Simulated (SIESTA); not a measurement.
Worked example: self-consistent single point of CaO (Cm, 2 atoms in the cell) in SIESTA.

Computed with GGA PBE, numerical atomic orbitals TZP, PseudoDojo PBE standard norm-conserving potentials (rewritten from UPF to PSML) (SIESTA).

The change in words: atoms moved at random. Reference geometry:
```
CaO
1.0
    0.00000     2.35428     2.35428
    2.35428     0.00000     2.35428
    2.35428     2.35428     0.00000
Ca O
1 1
Direct
  0.00000   0.00000   0.00000
  0.50000   0.50000   0.50000
```

Reference input (self-consistent single point, DFT, GGA PBE, numerical atomic orbitals TZP, PseudoDojo PBE standard norm-conserving potentials (rewritten from UPF to PSML)): XC.functional = GGA; XC.authors = PBE; potentials = PseudoDojo PBE standard; PAO.BasisSize = TZP; PAO.EnergyShift = 0.01 Ry; MeshCutoff = 350 Ry; kgrid.MonkhorstPack = 12 12 12; OccupationFunction = FD; ElectronicTemperature = 0.02 eV; MaxSCFIterations = 150; SCF.Mixer.Method = Pulay; SCF.Mixer.Weight = 0.25. This run's input differs from it in these lines:

```diff
@@ -18,4 +18,4 @@
 %block AtomicCoordinatesAndAtomicSpecies
-     0.000000000    0.000000000    0.000000000  1
-     0.500000000    0.500000000    0.500000000  2
+     0.002710000    0.002566000   -0.002694000  1
+     0.497290000    0.497434000    0.502694000  2
 %endblock AtomicCoordinatesAndAtomicSpecies
```

Output (repeated stretches shortened):

```
        iscf     Eharris(eV)        E_KS(eV)     FreeEng(eV)     dDmax    Ef(eV) dHmax(eV)
   scf:    1    -1488.623418    -1502.039638    -1502.039638  3.232275 -7.669046 10.093060
   scf:    2    -1505.682728    -1504.240168    -1504.240168  1.162581 -8.648247  3.022847
   scf:    3    -1504.548543    -1504.476360    -1504.476360  0.592430 -4.599599  0.643710
   scf:    4    -1504.481502    -1504.482249    -1504.482249  0.171911 -5.123100  0.360657
   scf:    5    -1504.474353    -1504.482149    -1504.482149  0.145006 -5.131660  0.338339
   scf:    6    -1504.486123    -1504.485113    -1504.485113  0.076120 -5.115493  0.002932
   scf:    7    -1504.485111    -1504.485112    -1504.485112  0.000740 -5.107455  0.006699
   scf:    8    -1504.485113    -1504.485113    -1504.485113  0.000591 -5.113490  0.000580
   scf:    9    -1504.485113    -1504.485113    -1504.485113  0.000211 -5.113216  0.000056
mix: Pulay -- inversion failed, > SVD [rank/size] 4 / 7
   scf:   10    -1504.485113    -1504.485113    -1504.485113  0.000013 -5.113198  0.000003
   scf:   11    -1504.485113    -1504.485113    -1504.485113  0.000002 -5.113200  0.000002
SCF Convergence by DM+H criterion
max |DM_out - DM_in|         :     0.0000024694
max |H_out - H_in|      (eV) :     0.0000023400
SCF cycle converged after 11 iterations

Using DM_out to compute the final energy and forces

siesta: E_KS(eV) =            -1504.4851

siesta: E_KS - E_eggbox =     -1504.4851

siesta: Atomic forces (eV/Ang):
     1    0.005790   -0.000632   -0.222429
     2   -0.004792    0.000679    0.217941
   Tot    0.000998    0.000047   -0.004488
   Max    0.222429
   Res    0.127168    sqrt( Sum f_i^2 / 3N )
   Max    0.222429    constrained

Stress tensor Voigt[x,y,z,yz,xz,xy] (kbar):     -197.04     -197.12     -199.87        0.00       -0.01        0.00
(Free)E + p*V (eV/cell)    -1501.2597
Target enthalpy (eV/cell)    -1504.4851

siesta: Program's energy decomposition (eV):
siesta: FreeEng =     -1504.485113

   [... lines left out ...]
siesta:    -0.122982    0.000002   -0.000005
siesta:     0.000002   -0.123031    0.000002
siesta:    -0.000005    0.000002   -0.124750

siesta: Cell volume =         26.097893 Ang**3

siesta: Pressure (static):
siesta:                Solid            Molecule  Units
siesta:           0.00134604          0.00127621  Ry/Bohr**3
siesta:           0.12358786          0.11717621  eV/Ang**3
siesta:         198.00958285        187.73698151  kBar
```

The run converged in 11 iterations. Against the reference run the free energy goes up by 1.4 meV/atom, the pressure hardly changes (19.74 to 19.80 GPa), the largest force goes from 0.000 to 0.223 eV/Å and the gap on the mesh moves little (4.429 to 4.430 eV).

The starting cell comes from a database of computed structures (which also holds hypothetical and non-ambient phases and stackings), without a prior relaxation at this level. Its lattice was rescaled by a random factor within 2.5 % of one. For this run, on top of that: atoms moved at random. Values carry the incompleteness of an atom-centred basis. The basis of the alkali or alkaline-earth atoms may lack their empty d shell, which can raise the gap. With a pressure of about 20 GPa the cell is away from its equilibrium volume at this level.
